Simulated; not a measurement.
We consider GeS2 (within 0.1 Å of Fdd2, No. 43; run in a 36-atom Pc cell taken from a computed entry, twice the primitive cell of Fdd2, so its Γ also holds states folded in from the zone boundary), described by PBEsol (plane waves, PAW).

Numerical settings: plane-wave cutoff 520 eV, 6×2×6 k mesh (along the axes of the cell as run), Fermi–Dirac smearing 0.01 eV, scalar-relativistic PAW data made under PBE.

Computed at the level's own relaxed cell.

Q: Give the computed band gap and Γ–Γ gap.

A: 
band gap: 2.31 eV (on the SCF k mesh)
Γ–Γ gap: 2.41 eV

Spin–orbit coupling is not included.

Static lattice: no zero-point or thermal effects.
